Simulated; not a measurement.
Si3Ru2 (Pbcn, No. 60), treated with PBEsol (plane waves, PAW).

Settings: plane-wave cutoff 520 eV, 4×4×6 k mesh (along the axes of the cell as run), Fermi–Dirac smearing 0.01 eV, no spin polarisation, scalar-relativistic PAW data made under PBE.

Cell (relaxed at this level):

Ru$_{2}$Si$_{3}$ is taken in the orthorhombic space group Pbcn (No. 60), Pearson symbol oP40. Cell: a = 11.0218 Å, b = 8.9373 Å, c = 5.5169 Å, α = 90.00°, β = 90.00°, γ = 90.00°. Si1 on 8d is surrounded by 4 Ru at 2.313–2.449 Å and 1 Ru at 3.092 Å (no clear gap to further neighbours). Si2 on 8d is coordinated by 5 Ru at 2.364–2.592 Å. Ru1 on 8d has 7 Si at 2.347–2.513 Å and 1 Si at 3.092 Å and 2 Ru at 2.978 Å. Si3 on 8d is surrounded by 2 Ru at 2.347–2.371 Å and 2 Ru at 2.492–2.513 Å and 1 Ru at 2.727 Å. Ru2 on 4c has 4 Si at 2.371–2.391 Å and 2 Si at 2.592 Å and 2 Si at 2.727 Å and 2 Ru at 2.853 Å. Ru3 on 4c sees 6 Si at 2.313–2.449 Å. (Neighbours: up to the widest gap in distance over summed covalent radii, below 1.35, at either atom; cation-cation and far metal-metal contacts left out.)

**Question.** Predict the band gap.

**Answer.** 
- band gap: 0.54 eV

Spin–orbit coupling is not included.

Cost on a shared machine: around 11 core-minutes (rough).

The program is a first-principles code.
